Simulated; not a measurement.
We consider MgBeS2 (model structure, started from the ScAlN2 type, P3m1, No. 156, 4 atoms in the cell), described by dielectric-dependent PBEsol hybrid (PAW).

Settings: plane-wave cutoff 460 eV, 9×9×4 k mesh (along the axes of the cell as run), Fermi–Dirac smearing 0.01 eV, exact-exchange fraction 0.208 as found, scalar-relativistic PAW data made under PBE.

Cell (relaxed with PBEsol):

Space group P3m1 (No. 156); a = b = 3.6823 Å, c = 6.1928 Å, α = β = 90.00°, γ = 120.00°

```json
[
 {"atom": "Be", "site": "1b", "symmetry": "3m.", "x": "0.3333", "y": "0.6667", "z": "0.0093"},
 {"atom": "S", "site": "1b", "symmetry": "3m.", "x": "0.3333", "y": "0.6667", "z": "0.3445"},
 {"atom": "Mg", "site": "1c", "symmetry": "3m.", "x": "0.6667", "y": "0.3333", "z": "0.5108"},
 {"atom": "S", "site": "1c", "symmetry": "3m.", "x": "0.6667", "y": "0.3333", "z": "0.9054"}
]
```

Task: Predict the band gap.

Result: 
* **band gap**: 5.02 eV (on the SCF k mesh)

Note: the relaxation could raise the start's symmetry but not lower it, so the cell can be a saddle point; cell and atoms aren't relaxed at this level (largest force component 0.08 eV/Å, pressure -0.6 GPa).

Cost on a shared machine: very roughly 5 core-minutes.

A model structure was made by putting elements into a prototype or built by hand; it is no filed structure, need not be a known phase, and can be a saddle point held by its symmetry.

The program is a first-principles code.
